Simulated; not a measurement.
Equilibrium lattice constant a of Nb3Si (Pm-3n, No. 223; start mp-10229) at several levels of theory

No measured value is used here.

| level (code) | value (Å) |
|---|---|
| LDA | (withheld) |
| PBE | 5.113 |
| PBEsol | 5.061 |
| PBE-D3(BJ) | 5.050 |
| PBE-D4 | 5.080 |

**Question.** Some entries are withheld; supply them.

**Answer.** 
- LDA, value (Å): 5.029

LDA, PBE, PBEsol, PBE-D3(BJ), PBE-D4: the relaxation could not lower the start's symmetry, so the cell can be a saddle point above a distorted one. The program's density-functional and Hartree–Fock values are scalar-relativistic unless marked +SOC, with PAW data made under PBE.

A start named mp-… is a Materials Project structure, which can be a computed phase never made.
